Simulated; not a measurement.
**Antifluorite Li₂Te**

Calculation: RPBE (PAW).

Numerical settings: plane-wave cutoff 520 eV, 10×10×10 k mesh, Fermi–Dirac smearing 0.01 eV, scalar-relativistic PAW data made under PBE.

Cell: relaxed at this level.

```
Item                                                 Value
-------------------------------------------  -------------
volume per atom                              23.99 Å³/atom
bulk modulus B0                                   24.2 GPa
lattice constant a                                 6.603 Å
band gap                                           2.69 eV
smallest direct gap on the k points sampled        3.16 eV
pressure derivative B′ of the bulk modulus             3.9
```

Measured, for comparison: equilibrium volume per atom 23.06 Å³/atom, lattice constant a 6.517 Å (temperature not stated, no zero-point or thermal correction; as tabulated in Syrotyuk et al. (2015), arXiv:1510.06546). Computed (rounded) less measured: equilibrium volume per atom +4.0 %, lattice constant a +1.3 %.

Spin–orbit coupling is not included; with these elements it can move the gap by several tenths of an eV or more.

Static lattice: no zero-point or thermal effects.
